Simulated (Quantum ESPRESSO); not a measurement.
## Several settings converged on a (001) slab of Re (cut from a parent of space group no. 194; 4 atoms in the cell)

```
Re
1.0
    2.74620     0.00000     0.00000
   -1.37310     2.37828     0.00000
    0.00000     0.00000    20.65661
Re
4
Cartesian
  1.37310   0.79276   9.21890
  0.00000   1.58552   7.00001
  1.37310   0.79276  13.65660
  0.00000   1.58552  11.43771
```

Base method: PBE, SSSP 1.1.2 efficiency (PBE) pseudopotentials (plane waves; Quantum ESPRESSO 7.5).

Base settings: ecutwfc = 40 Ry; ecutrho = 320 Ry; occupations = smearing; smearing = gaussian; degauss = 0.0073499 Ry; mixing_mode = local-TF; potentials = {Re: Re_pbe_v1.2.uspp.F.UPF}; K_POINTS = automatic 6 6 1 0 0 0; conv_thr = 1e-11 Ry; mixing_beta = 0.2.

The count of work is k-points × plane waves × bands × iterations; it is no time. 

**The vacuum**

The mesh stays at the base's, so the ladder's end is converged at best in this setting alone.

Only quantities that move along the ladder and can be compared are tabulated.

| vacuum between outermost atoms (Å) | free energy less the last step's (meV/atom) | largest difference of a force vector from the last step's (eV/Å) | count of work / last |
|---|---|---|---|
| 3.0 | -321.88 | 1.713 | 0.24 |
| 5.0 | -11.81 | 0.072 | 0.28 |
| 7.0 | 0.29 | 0.008 | 0.31 |
| 14.0 | -0.02 | 0.000 | 0.52 |
| 30.0 | 0.00 | 0.000 | 1.0 |

Smallest vacuum between outermost atoms (Å) that holds the free energy within 0.5 meV/atom of the last step, with all finer ones: 7.0, at 0.31 of the last step's count of work; the step before is off by 12 meV/atom.

Smallest vacuum between outermost atoms (Å) that holds the forces within 0.005 eV/Å of the last step, with all finer ones: 14.0; the step before is off by 0.008 eV/Å.

**The k-point mesh**

Only quantities that move along the ladder and can be compared are tabulated.

| K_POINTS | free energy less the last step's (meV/atom) | largest difference of a force vector from the last step's (eV/Å) | count of work / last |
|---|---|---|---|
| automatic 3 3 1 0 0 0 | 246.35 | 0.432 | 0.020 |
| automatic 5 5 1 0 0 0 | 32.72 | 0.116 | 0.037 |
| automatic 6 6 1 0 0 0 | 19.21 | 0.299 | 0.056 |
| automatic 9 9 1 0 0 0 | 0.59 | 0.102 | 0.093 |
| automatic 35 35 1 0 0 0 | 0.00 | 0.000 | 1.0 |

Coarsest K_POINTS that holds the forces within 0.02 eV/Å: not settled: the last two steps still differ by 0.10 eV/Å, over half the tolerance, so the ladder does not show it.

Coarsest K_POINTS that holds the free energy within 5 meV/atom of the last step, with all finer ones: automatic 9 9 1 0 0 0, at 0.093 of the last step's count of work; the step before is off by 19 meV/atom.

**The plane-wave cutoff**

Moved along: ecutrho.

The mesh stays at the base's, so the ladder's end is converged at best in this setting alone.

Only quantities that move along the ladder and can be compared are tabulated.

```csv
ecutwfc,free energy less the last step's (meV/atom),largest difference of a force vector from the last step's (eV/Å),count of work / last
20 Ry,1796.74,0.232,0.15
28 Ry,76.96,0.007,0.25
40 Ry,32.23,0.002,0.43
80 Ry,0.00,0.000,1.0
```

Coarsest ecutwfc that holds the free energy within 5 meV/atom: not settled: the last two steps still differ by 32 meV/atom, over half the tolerance, so the ladder does not show it.

Coarsest ecutwfc that holds the forces within 0.02 eV/Å of the last step, with all finer ones: 28 Ry, at 0.25 of the last step's count of work; the step before is off by 0.23 eV/Å.

On the base run: the starting cell has typed, rounded lattice constants, without a prior relaxation at this level. The slab is cut from that crystal, and its faces are unrelaxed. Its lattice was rescaled by up to half a per cent. Spin polarisation is off. In the base run, forces exceed 1 eV/Å. Without a gap this mesh is coarse (it stands for a supercell whose shortest in-plane vector is 16 Å).
